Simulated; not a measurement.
For HgBr (I4/mmm, No. 139), PBE (PAW) gives:

- lattice parameter a: 4.958 Å
- lattice parameter c: 11.313 Å

What does r²SCAN (plane waves, PAW) give for the same quantities?


- lattice constant a: 4.736 Å (decreases by 4.5 %)
- lattice parameter c: 11.277 Å (falls by 0.3 %)

Changes are worked out from the printed values.

Unless a cell is named, each level is at its own relaxed cell (PBE 34.76, r²SCAN 31.62 Å³/atom).

Levels without +SOC leave out spin–orbit coupling, which shifts energies and cells of such heavy elements.

The program's density-functional and Hartree–Fock values are scalar-relativistic unless marked +SOC, with PAW data made under PBE.
